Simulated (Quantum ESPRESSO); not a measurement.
Quantum ESPRESSO run on ScCo2 (Fd-3m, 6 atoms in the cell): self-consistent single point.

Level of theory: LDA (PZ), GBRV 1.5 ultrasoft (LDA) pseudopotentials (plane waves; Quantum ESPRESSO).

```
CELL_PARAMETERS angstrom
      0.00000     3.44500     3.44500
      3.44500     0.00000     3.44500
      3.44500     3.44500     0.00000
ATOMIC_POSITIONS crystal
  Sc 0.00000 0.00000 0.00000
  Sc 0.25000 0.25000 0.25000
  Co 0.62500 0.62500 0.62500
  Co 0.12500 0.62500 0.62500
  Co 0.62500 0.62500 0.12500
  Co 0.62500 0.12500 0.62500
```
Moments meant for the start (each program seeds them in its own way; μB, in the order of the atoms Sc Sc Co Co Co Co): 0.0 0.0 3.0 3.0 3.0 3.0.

Reference input (self-consistent single point, DFT, LDA (PZ), plane waves, GBRV 1.5 ultrasoft (LDA) pseudopotentials): ecutwfc = 50 Ry; ecutrho = 400 Ry; occupations = smearing; smearing = marzari-vanderbilt; degauss = 0.019992 Ry; nspin = 2; potentials = {Sc: sc_lda_v1.uspp.F.UPF, Co: co_lda_v1.2.uspp.F.UPF}; K_POINTS = automatic 6 6 6 0 0 0; conv_thr = 1e-10 Ry; mixing_beta = 0.3. This run's input differs from it in these lines:

```diff
@@ -18,2 +18,3 @@
     starting_magnetization(2) = 0.176
+    tot_magnetization = 0
 /
```

Output (repeated stretches shortened):

```
     Self-consistent Calculation

     iteration #  1     ecut=    50.00 Ry     beta= 0.30

     total energy              =   -1361.29014718 Ry
     estimated scf accuracy    <      57.68734240 Ry

     total magnetization       =     0.00 Bohr mag/cell
     absolute magnetization    =     3.94 Bohr mag/cell

     iteration #  2     ecut=    50.00 Ry     beta= 0.30

     total energy              =   -1381.35416135 Ry
     estimated scf accuracy    <      52.84318366 Ry

     total magnetization       =    -0.00 Bohr mag/cell
     absolute magnetization    =     0.93 Bohr mag/cell

     iteration #  3     ecut=    50.00 Ry     beta= 0.30

   [... lines left out ...]
     estimated scf accuracy    <          7.1E-10 Ry

     total magnetization       =    -0.00 Bohr mag/cell
     absolute magnetization    =     0.00 Bohr mag/cell

     iteration # 32     ecut=    50.00 Ry     beta= 0.30

     Magnetic moment per site  (integrated on atomic sphere of radius R)
     atom   1 (R=0.242)  charge=  9.3248  magn=  0.0000
     atom   2 (R=0.242)  charge=  9.3248  magn=  0.0000
     atom   3 (R=0.206)  charge= 15.5240  magn= -0.0000
     atom   4 (R=0.206)  charge= 15.5240  magn= -0.0000
     atom   5 (R=0.206)  charge= 15.5240  magn= -0.0000
     atom   6 (R=0.206)  charge= 15.5240  magn= -0.0000
     End of self-consistent calculation

     the spin up/dw Fermi energies are    15.0334   15.0334 ev

!    total energy              =   -1382.13745785 Ry
     estimated scf accuracy    <          3.7E-11 Ry
     smearing contrib. (-TS)   =       0.00716935 Ry
     internal energy E=F+TS    =   -1382.14462721 Ry

     total magnetization       =     0.00 Bohr mag/cell
     absolute magnetization    =     0.00 Bohr mag/cell

     convergence has been achieved in  32 iterations

     Forces acting on atoms (cartesian axes, Ry/au):

     atom    1 type  1   force =    -0.00000000    0.00000000    0.00000000
   [... zero for the other atoms too ...]

     Total force =     0.000000     Total SCF correction =     0.000000

          total   stress  (Ry/bohr**3)                   (kbar)     P=     -164.24
  -0.00111645  -0.00000000  -0.00000000         -164.24       -0.00       -0.00
  -0.00000000  -0.00111645  -0.00000000           -0.00     -164.24       -0.00
  -0.00000000  -0.00000000  -0.00111645           -0.00       -0.00     -164.24

   JOB DONE.
```

The run converged in 32 iterations. Against the reference run the free energy rises by 11.9 meV/atom, the pressure goes from -12.70 to -16.42 GPa and the size of the net moment goes from 0.60 to 0.00 μB/atom. The internal energy moves the other way, from -18804.997 to -18805.036 eV per cell: the smearing of 0.02 Ry is wide enough to matter as much as the difference between the two states, so their order and spacing need a check with narrower smearing and a denser k-mesh.

The starting cell comes from a database of published, mostly measured structures (it also holds non-ambient and calculated ones), without a prior relaxation at this level. The moment is imposed by the input (tot_magnetization), so the state need not be the ground state. The starting moments vanished: the run ended non-magnetic, which need not be the lowest state. With a pressure of about -16 GPa the cell is away from its equilibrium volume at this level.

Cost on one core of a shared machine: roughly 7 min.
